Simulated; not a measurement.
Unnamed-code run on BAsO₄ (I-4, 6 atoms in the cell): self-consistent single point.

Computed with HSE06, default PAW files made with PBE (plane waves; the unnamed code).

```xyz
6
Lattice="-2.2781 2.2781 3.4546 2.2781 -2.2781 3.4546 2.2781 2.2781 -3.4546" Properties=species:S:1:pos:R:3 pbc="T T T"
B      2.2781     0.0000     1.7273
As     0.0000     0.0000     0.0000
O      0.7251     1.2595    -0.9156
O     -1.0186     1.5529     4.3703
O      1.5529     1.0186     2.5390
O      3.2966     0.7251     0.9156
```

Reference input (self-consistent single point, DFT, HSE06, plane waves, default PAW files made with PBE): basis.ecutwfc = 420 eV; kpoints.mp_grid.grid = 5 5 5; hamiltonian.xc = hse06; hamiltonian.pseudopotentials = {kind: paw} (the program's default PAW files); scf.occupations.method = fixed. This run's input differs from it in these lines:

Unnamed-code input:
```diff
@@ -16,3 +16,3 @@
   mp_grid:
-    grid: [5, 5, 5]
+    grid: [3, 3, 3]
 hamiltonian:
```

Output (repeated stretches shortened):

```
   [... inner SCF lines left out ...]
SCF 1 stopped early in 2 iterations: F = -7281.917037 eV  dr2 = 9.42e-5
Functional: x = pbe(κ = 0.804, μ = 0.2195149727645171) + 0.25 (exact − pbe) at short range (hse, ω = 0.20786987370883472 Å⁻¹), c = pbe(β = 0.06672455060314922); HSE06 as pw.x's `hse` composes it (authors' and Libxc's form: `xc: wpbeh`)
Exchange kernel: α = 0.2500, screened, ω = 0.2079 Å⁻¹, Wigner–Seitz truncation, v(0) = 1000.3444 eV·Å³, q-mesh 3×3×3, nearest image of the exchange supercell L = 13.67 Å, pair-density grid 20×20×20, without the augmentation charges, whose exchange [...]
   [... lines left out ...]
hybrid outer 2: dexx = +1.020e-6 eV, tail = 5.05e-8 eV, Δε = 3.30e-3 eV (about 1.07e-4 eV left of the loop's levels), ΔF = 1.11e-2 eV/Å (tail 1.59e-3)
Exchange kernel: α = 0.2500, screened, ω = 0.2079 Å⁻¹, Wigner–Seitz truncation, v(0) = 1000.3444 eV·Å³, q-mesh 3×3×3, nearest image of the exchange supercell L = 13.67 Å, pair-density grid 20×20×20, without the augmentation charges, whose exchange [...]
SCF 4 converged in 2 iterations: F = -7282.434619 eV  dr2 = 3.89e-10
hybrid outer 3: dexx = +6.749e-10 eV, tail = 1.02e-9 eV, Δε = 2.87e-5 eV (about 6.73e-6 eV left of the loop's levels), ΔF = 1.11e-4 eV/Å (tail 1.28e-4)
hybrid SCF converged: 3 outer / 12 inner (+2 warm-up), last move |dexx| = 6.75e-10 eV, tail = 1.02e-9 eV
Stability not checked (fock_operator)
Free energy (F): -7282.434619 eV
Frozen-core exchange: fock
Internal energy: -7282.434619 eV  (E = F + TS)
E sigma→0 (E₀):  -7282.434619 eV
Fermi energy:    1.717370 eV
--- Forces (eV/Å), atoms counted from 1 ---
  atom   1  B      0.00000000    -0.00000000     0.00000000
  atom   2  As    -0.00000000     0.00000000     0.00000000
  atom   3  O     -0.87070692    -0.34440399     0.17082915
  atom   4  O     -0.34440399     0.87070692    -0.17082915
  atom   5  O      0.87070692     0.34440399     0.17082915
  atom   6  O      0.34440399    -0.87070692    -0.17082915
--- Stress (GPa, compression-positive) ---
      -10.100953       0.000023      -0.000000
       -0.000023     -10.100953      -0.000000
       -0.000000      -0.000000      -8.454389
  P = ⅓ Tr σ = -9.5521 GPa (-95.521 kbar)
  The stress holds the Pulay correction. Without it, at fixed plane waves, as pw.x and ABINIT print it: P = -10.0764 GPa
```

The run converged, with 14 iterations in all over 4 SCF loops. Against the reference run the free energy stays essentially unchanged (within 1 meV/atom), the pressure stays at -9.55 GPa, the largest force stays at 0.952 eV/Å and the gap on the mesh goes from 6.358 to 6.427 eV.

The starting cell comes from a database of computed structures (which also holds hypothetical and non-ambient phases and stackings), without a prior relaxation at this level. Its lattice was rescaled by a random factor within 2.5 % of one. With a pressure of about -10 GPa the cell is away from its equilibrium volume at this level. The unnamed code's pressure includes its estimate of the finite-basis (Pulay) stress. Without the estimate this run gives -10.08 GPa. Another mesh or the band path of this cell gives a smaller gap, so this value is not converged in the mesh.

Cost on one core of a shared machine: roughly 40 s.
